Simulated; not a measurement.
# AlAs: x(Mg) = 0.333, 6 atoms, Imm2

Take AlAs in the zinc blende structure (space group F-43m, No. 216; a = 5.6747 Å) as the base.

The other end (x = 1) is MgAs in the zinc blende structure (space group F-43m, No. 216; a hypothetical phase, not in the database extracts checked): 27.17 Å³/atom, gap zero; this end may not be an ambient phase.

It is then changed as follows: a fraction x = 0.333 of the Al sites is given to Mg, ordered in a cell of 6 atoms (starting symmetry Imm2) and fully relaxed.

Level of theory: PBEsol, no spin-orbit coupling. Γ-centred 15×15×15 mesh, Fermi–Dirac width 0.05 eV, for the changed cell.

```csv
quantity,base,changed,shift
volume per atom,22.84 Å³,23.67 Å³,+0.83 Å³
density,3.70 g/cm³,3.54 g/cm³,-0.16 g/cm³
shortest interatomic distance,2.457 Å,2.440 Å,-0.017 Å
band gap,1.34 eV,zero,–
mixing energy (to 0.01 eV only: unlike meshes or grids) (against an end that may be hypothetical),–,-0.04 eV/atom,–
deviation of the volume from the linear (Vegard-type) interpolation,–,-2.5 %,–
mean first-shell distances,–,"Al–As 2.447 Å (end compound 2.457 Å), Mg–As 2.635 Å (end compound 2.604 Å)",–
```

Final structure:

```
MgAl2As3
1.0
   -1.83420     6.24301     3.10067
    1.83420    -6.24301     3.10067
    1.83420     6.24301    -3.10067
As Al Mg
3 2 1
Direct
  0.57418   0.24893   0.32525
  0.92367   0.24893   0.67475
  0.20849   0.20849   0.00000
  0.84071   0.01052   0.83019
  0.18033   0.01052   0.16981
  0.52262   0.02262   0.50000
```

Cost of the whole job for the changed cell (relaxation, final SCF and bands): around 18 core-minutes (rough).

These are small ordered cells, not random alloys; other orderings at the same x differ. Whether these cells are dynamically stable was not tested. The final runs are not spin-polarised. An odd electron count without spin: MgAl2As3 and MgAs. At x(Mg) = 0.333 the cell changed shape strongly on relaxation, but the fourfold-coordinated network of zinc blende is kept: each Al and Mg still has four As neighbours, and each As four metal neighbours.
